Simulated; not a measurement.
LaAlO₃ (Pm-3m), PBEsol with spin-orbit coupling, rigid bands. Band gap 3.44 eV, N_c = 2.12e19 cm⁻³ and N_v = 4.50e20 cm⁻³ at 300 K, conductivity masses of 0.567 mₑ (electrons) and 1.57 mₑ (holes). Take k_BT = 0.02585 eV.

Problem. Find the intrinsic carrier density and the intrinsic Fermi level.

Solution. n_i = √(N_c N_v) exp(−E_g/2k_BT) = 9.77e19 × exp(−66.53) = 1.2e-9 cm⁻³. The level lies (k_BT/2) ln(N_v/N_c) = 39 meV from mid-gap (positive towards the conduction band). Each 0.1 eV added to the gap lowers n_i by a factor of 6.9.

Problem. A film of it is 8 nm thick. Estimate the confinement energies in an infinite well.

Solution. ħ²π²/(2m t²) = 0.376 eV·nm²/(m/mₑ × t²) gives 10.4 meV for electrons and 3.74 meV for holes, so the gap would widen to about 3.45 eV. Finite barriers and nonparabolic bands lower this, and with several valleys or bands the heaviest mass along the normal sets the lowest level, not this average.

Problem. What thermal injection velocity √(2k_BT/πm) limits a ballistic channel?

Solution. 7.15e6 cm/s for electrons and 4.29e6 cm/s for holes, a ratio of √(m_h/m_e) = 1.66, for dilute carriers.

Rigid bands with the computed gap; masses take one relaxation time for all states.

LaAlO3 (Pm-3m): a high-temperature phase held by its symmetry.
